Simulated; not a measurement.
For Ni₃Ge (Pm-3m, No. 221, 4 atoms in the cell; start mp-21008), LDA (plane waves, PAW) gives:

```
Property                               Value
------------------------------  ------------
equilibrium lattice constant a       3.489 Å
```

Q: What does r²SCAN+rVV10 (PAW) give for the same quantity?

A: 
- lattice constant a: 3.523 Å (increases by 1.0 %)

The change is worked out from the printed values.

Unless a cell is named, each level is at its own relaxed cell (LDA 10.62, r²SCAN+rVV10 10.93 Å³/atom).

The crystal itself was run without spin with LDA, r²SCAN+rVV10; a magnetic state was not tried in these runs.

Caveats: the relaxation could not lower the start's symmetry, so the cell can be a saddle point above a distorted one (LDA, r²SCAN+rVV10). The program's density-functional and Hartree–Fock values are scalar-relativistic unless marked +SOC, with PAW data made under PBE.

A start named mp-… is a Materials Project structure, which need not be a measured phase.
